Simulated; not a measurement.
Structure of molten Al60O96H12 (periodic cell): The frame is taken from the liquid, at a set temperature of 3000 K (mean kinetic temperature of the stretch 2935 K), run with the CHGNet potential and a short-range wall. O atoms were pushed apart under 1.9 Å during the dynamics, to hinder bonds among them. The volume is set by the preparation, not predicted. It is a model cell: composition and starting density were chosen by hand, and all elements were melted together. Levels lie close to the Fermi energy in this frame, and no moments were tried. The stretch lasted under a few ps.

```
Al5HO8
1.0
   12.29705     0.00000     0.00000
    0.00000    12.29705     0.00000
    0.00000     0.00000    12.29705
Al O H
60 96 12
Direct
  0.73964   0.73436   0.92793
  0.67291   0.40516   0.23298
  0.81790   0.29269   0.87589
  0.18619   0.41430   0.63792
  0.49661   0.77603   0.78001
  0.75247   0.22043   0.28750
  0.99280   0.69390   0.95599
  0.36979   0.53255   0.58975
  0.25949   0.57819   0.82861
  0.09447   0.00304   0.38838
  0.58679   0.48224   0.45928
  0.85948   0.77916   0.51434
  0.74946   0.51965   0.98086
  0.26512   0.11602   0.71858
  0.43596   0.10580   0.01676
  0.26939   0.80590   0.96944
  0.56143   0.79406   0.27708
  0.22265   0.95125   0.61573
  0.21849   0.05686   0.96212
  0.00144   0.92581   0.96190
  0.10184   0.26760   0.78042
  0.97599   0.84530   0.32633
  0.78265   0.38593   0.46500
  0.40217   0.19613   0.47350
  0.15499   0.20973   0.55144
  0.69838   0.68796   0.65753
  0.18128   0.74637   0.15694
  0.69965   0.15449   0.68717
  0.60436   0.54934   0.78070
  0.02068   0.45300   0.46322
  0.05727   0.68800   0.68764
  0.33876   0.96646   0.38356
  0.17351   0.62855   0.46686
  0.37299   0.88842   0.15992
  0.64823   0.97945   0.86765
  0.45375   0.59380   0.98202
  0.73358   0.87459   0.10551
  0.94194   0.27332   0.65564
  0.65963   0.15651   0.02117
  0.19361   0.06631   0.18554
  0.46377   0.31549   0.68518
  0.52995   0.74736   0.53906
  0.59691   0.28837   0.83257
  0.07833   0.49948   0.23677
  0.72860   0.12852   0.47381
  0.02194   0.48411   0.86448
  0.20088   0.47497   0.03641
  0.89376   0.54618   0.65723
  0.84612   0.61741   0.16821
  0.42597   0.97273   0.81288
  0.34610   0.70683   0.34950
  0.99422   0.19758   0.35106
  0.68667   0.87913   0.45768
  0.58220   0.03158   0.25295
  0.94481   0.03541   0.16253
  0.22272   0.27456   0.15115
  0.37436   0.35589   0.96071
  0.28960   0.41690   0.35045
  0.48325   0.58866   0.25726
  0.85071   0.87850   0.77852
  0.30879   0.99597   0.25762
  0.54563   0.91525   0.80407
  0.30153   0.49254   0.72217
  0.46502   0.63510   0.82405
  0.26315   0.27468   0.66619
  0.06346   0.79952   0.22551
  0.93758   0.36980   0.89898
  0.12845   0.19642   0.89984
  0.05908   0.57193   0.95131
  0.98488   0.92483   0.45759
  0.94608   0.55949   0.78231
  0.55919   0.46964   0.30427
  0.52786   0.59466   0.54239
  0.76129   0.35714   0.33265
  0.91894   0.67494   0.62447
  0.09547   0.78248   0.03014
  0.91224   0.01162   0.87989
  0.25848   0.41190   0.89523
  0.44123   0.18410   0.61523
  0.45082   0.28975   0.82835
  0.95317   0.81895   0.87208
  0.49151   0.25562   0.02776
  0.07470   0.40370   0.06132
  0.13749   0.19248   0.25513
  0.30150   0.79403   0.10680
  0.26764   0.15649   0.10321
  0.04411   0.18327   0.69495
  0.68728   0.26287   0.16213
  0.36970   0.82840   0.41675
  0.39390   0.31310   0.34463
  0.82138   0.23172   0.48928
  0.52438   0.90653   0.14652
  0.07474   0.54273   0.60242
  0.19075   0.66905   0.74333
  0.10931   0.04241   0.07149
  0.62981   0.58215   0.92785
  0.11442   0.74702   0.54663
  0.71637   0.56672   0.72589
  0.30874   0.98029   0.70806
  0.18370   0.92361   0.91880
  0.04079   0.98767   0.24794
  0.06929   0.56201   0.38031
  0.64429   0.12696   0.57634
  0.33640   0.08189   0.85362
  0.87319   0.87725   0.63788
  0.95686   0.57175   0.20620
  0.88198   0.76089   0.37347
  0.43593   0.46532   0.04275
  0.71092   0.86942   0.96037
  0.26441   0.51025   0.49005
  0.19196   0.09013   0.59771
  0.32448   0.97905   0.03576
  0.63293   0.16481   0.79240
  0.78298   0.96864   0.47628
  0.58028   0.76903   0.66818
  0.63145   0.15787   0.35919
  0.37639   0.85052   0.84987
  0.15937   0.58087   0.15190
  0.53058   0.89416   0.49033
  0.57756   0.41352   0.71617
  0.72456   0.55985   0.40864
  0.43524   0.39694   0.55713
  0.21097   0.96410   0.46270
  0.28496   0.63514   0.97968
  0.61275   0.90308   0.34013
  0.56950   0.05272   0.98949
  0.13141   0.87127   0.67329
  0.71837   0.76304   0.53197
  0.36196   0.54042   0.30516
  0.35707   0.67505   0.52087
  0.83402   0.24665   0.72305
  0.41625   0.77298   0.24059
  0.83482   0.66116   0.99983
  0.90682   0.43628   0.55905
  0.05992   0.13924   0.44742
  0.70694   0.99010   0.19860
  0.75364   0.75111   0.78735
  0.26696   0.19301   0.44687
  0.77170   0.18286   0.94204
  0.52864   0.14201   0.16372
  0.44248   0.08324   0.39633
  0.88292   0.95556   0.07843
  0.19667   0.39993   0.24670
  0.73795   0.48260   0.12905
  0.55689   0.68207   0.35307
  0.52831   0.62373   0.09938
  0.06900   0.39727   0.73385
  0.72910   0.98520   0.75917
  0.63646   0.36130   0.48946
  0.09445   0.34715   0.52770
  0.26974   0.34549   0.06142
  0.78379   0.77250   0.18861
  0.69073   0.36255   0.92569
  0.96199   0.35491   0.34550
  0.21168   0.71163   0.32724
  0.88798   0.15673   0.24956
  0.77163   0.61395   0.37513
  0.93991   0.91053   0.61712
  0.86936   0.98720   0.47521
  0.47480   0.99012   0.42867
  0.18226   0.25152   0.89731
  0.02107   0.45817   0.07301
  0.16265   0.85879   0.74624
  0.47093   0.32706   0.33776
  0.57618   0.21065   0.14982
  0.73553   0.77744   0.24476
  0.85900   0.06100   0.91087
  0.07280   0.80603   0.50555
```

Computed with PBE, scalar-relativistic without spin-orbit coupling (plane waves to 420 eV, PAW). Sampling: the zone centre alone; Fermi-Dirac width 0.1 eV; no spin polarisation. One k-point is coarse where levels lie close to the Fermi energy, as here: forces can move by some tenths of an eV/Å on a denser mesh.

Question: What static pressure (without the ions' kinetic part) does the frame have on this sampling and cutoff?

Answer: 2.68 GPa

Question: Give the forces on the atoms.

Answer: 
```tsv
atom	Fx	Fy	Fz
Al1	-2.00	-0.47	-2.48
Al2	-0.72	0.23	-1.02
Al3	1.06	1.54	0.00
Al4	-0.16	2.22	-0.73
Al5	-2.68	0.30	2.35
Al6	-0.02	-0.45	-1.83
Al7	1.54	2.22	0.88
Al8	1.71	0.24	-1.85
Al9	0.58	-0.33	0.76
Al10	-0.08	1.56	2.74
Al11	-1.89	2.54	-0.70
Al12	3.38	-0.89	1.26
Al13	-2.26	-3.41	1.64
Al14	3.27	2.35	-0.85
Al15	-0.51	2.04	3.21
Al16	-1.14	1.55	-3.06
Al17	-4.69	1.60	-3.40
Al18	-2.24	-0.31	-6.40
Al19	-0.15	-0.88	1.69
Al20	2.26	0.52	1.61
Al21	1.17	1.43	1.27
Al22	2.80	-0.25	-2.10
Al23	-0.27	-1.12	0.89
Al24	-0.29	1.99	1.08
Al25	0.96	1.59	-4.30
Al26	1.25	1.72	0.96
Al27	-4.92	-3.96	3.08
Al28	6.38	-1.47	-0.50
Al29	-7.44	-4.36	3.60
Al30	0.18	-0.76	-0.98
Al31	2.84	-1.44	-3.32
Al32	-1.32	-1.20	3.79
Al33	-0.59	1.22	-0.80
Al34	4.24	4.43	1.08
Al35	0.15	0.89	2.21
Al36	-0.19	-0.82	1.75
Al37	0.00	6.33	0.48
Al38	2.29	1.79	-4.39
Al39	-0.62	3.13	3.12
Al40	-0.23	0.98	0.69
Al41	-2.12	0.92	-3.79
Al42	-4.81	-0.58	-4.11
Al43	-2.08	4.58	2.80
Al44	0.78	0.42	1.52
Al45	-1.79	-0.46	-1.63
Al46	-1.70	-6.48	-2.75
Al47	0.43	1.33	1.27
Al48	0.61	-2.63	-0.68
Al49	-5.03	1.02	-1.53
Al50	-5.92	2.20	-1.20
Al51	0.09	-0.28	2.33
Al52	-0.93	6.39	-5.15
Al53	-5.88	1.10	-0.37
Al54	0.15	0.81	-0.87
Al55	0.78	4.11	1.43
Al56	-4.83	-1.64	8.50
Al57	3.68	-0.44	1.39
Al58	2.02	1.63	0.92
Al59	2.31	-1.37	-3.15
Al60	-2.13	2.06	1.27
O61	-2.10	-0.70	-4.49
O62	1.38	-0.95	-0.67
O63	0.38	0.04	-3.39
O64	1.25	0.33	-0.23
O65	-3.69	-0.11	1.76
O66	-0.84	-0.20	1.06
O67	-1.29	-0.34	-0.45
O68	0.12	-2.04	-0.43
O69	1.97	2.68	2.14
O70	0.49	-0.38	-1.60
O71	-1.06	2.29	0.39
O72	1.17	-0.63	-0.49
O73	2.26	-0.35	1.18
O74	-0.28	-0.62	-3.16
O75	-2.11	3.84	-2.50
O76	-1.38	-1.13	-1.69
O77	1.30	-1.24	-1.32
O78	-2.59	3.33	-1.19
O79	-0.10	0.50	0.35
O80	-0.58	0.80	0.02
O81	-0.27	-2.22	-0.17
O82	-1.10	-1.28	-3.21
O83	0.62	-0.99	0.54
O84	-0.66	-1.40	-1.02
O85	-3.67	-2.67	-3.02
O86	2.50	-2.12	-2.50
O87	-1.77	-0.45	-2.34
O88	0.20	0.46	-0.30
O89	-0.16	3.42	0.15
O90	0.15	-1.11	0.85
O91	1.97	0.22	0.33
O92	-0.20	0.25	1.65
O93	1.04	0.67	-0.80
O94	-1.68	0.43	1.91
O95	-2.69	-0.68	-1.57
O96	2.22	1.35	-1.25
O97	-1.27	-1.42	-2.21
O98	6.73	0.81	-4.69
O99	5.05	-0.51	1.28
O100	-2.48	-0.39	-1.78
O101	1.01	0.29	4.51
O102	0.25	-1.67	0.47
O103	-1.79	-1.44	-1.92
O104	0.11	2.68	2.47
O105	0.35	-0.87	-0.60
O106	2.41	-1.87	0.32
O107	-2.54	-1.21	1.99
O108	-1.01	-0.30	-3.22
O109	-0.32	-0.41	1.16
O110	-2.02	-2.79	-0.55
O111	0.25	-2.44	4.26
O112	3.70	0.98	0.89
O113	-3.70	0.06	4.88
O114	3.47	4.47	-0.22
O115	-0.85	-1.06	1.07
O116	3.88	-1.65	-0.67
O117	-0.69	-4.96	1.60
O118	1.54	1.02	-1.92
O119	1.74	-1.27	3.84
O120	0.24	-0.94	2.54
O121	0.99	-1.76	1.54
O122	-0.82	1.10	1.19
O123	0.68	-1.10	-1.29
O124	1.21	-0.08	-3.62
O125	2.29	0.65	-1.73
O126	1.49	-2.07	-3.84
O127	-2.24	-0.71	3.40
O128	0.55	-1.18	0.10
O129	-0.18	1.85	0.38
O130	-0.04	-0.23	1.05
O131	-5.02	-0.65	2.92
O132	1.79	-1.56	1.07
O133	1.46	-1.71	1.38
O134	-3.65	-0.84	0.51
O135	0.40	-2.78	2.46
O136	2.29	-0.06	-2.64
O137	0.95	1.42	-0.22
O138	-1.79	1.17	1.06
O139	0.53	-3.16	1.61
O140	-0.10	-2.47	0.93
O141	0.80	-6.10	-0.11
O142	-0.79	-3.13	-2.27
O143	-0.91	-0.75	0.75
O144	1.94	3.30	-1.37
O145	0.25	-1.25	0.38
O146	0.15	1.97	3.14
O147	0.35	-0.90	1.96
O148	3.34	0.00	-0.85
O149	2.96	-0.20	1.57
O150	1.59	-1.85	1.78
O151	2.91	4.05	-3.82
O152	2.63	-2.98	-3.18
O153	1.42	1.28	-1.77
O154	2.04	0.06	1.79
O155	-0.91	-0.67	0.52
O156	0.16	-1.20	0.49
H157	-0.19	-0.03	0.48
H158	1.40	0.92	-0.31
H159	-1.35	-1.66	-0.30
H160	1.88	2.07	1.33
H161	2.63	1.59	2.40
H162	-1.23	0.37	-0.23
H163	-0.30	0.34	0.08
H164	0.10	0.95	-0.58
H165	-1.29	-0.46	1.53
H166	-1.67	-0.05	3.64
H167	-0.15	0.58	0.09
H168	1.25	-1.13	0.99
```
(forces in eV/Å)
